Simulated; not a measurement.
AlAs held on (001) InP takes an in-plane strain of +4.05 % and relaxes by -4.01 % along the normal; a/√2 of the free crystal is 4.051 Å.

Method: PBE (plane waves to 420 eV, PAW). Scalar-relativistic, without spin–orbit coupling. Its k-point mesh 7×7×6, Fermi–Dirac width 0.01 eV.

Question: Find the Poisson ratio that this response implies and the critical thickness by Matthews and Blakeslee for 60° dislocations in a single layer, h = b (1 − ν/4) [ln(h/b) + 1] / [4π f (1 + ν)].

Answer: ε⊥/ε∥ = −2ν/(1 − ν) gives ν = 0.33 (an average over this finite strain, with about 0.1 % of mesh error in the strains). With b = a/√2 = 4.05 Å and f = 0.0405, iteration ends at h ≈ 11 Å. The formula is an equilibrium bound; grown layers often stay strained beyond it.
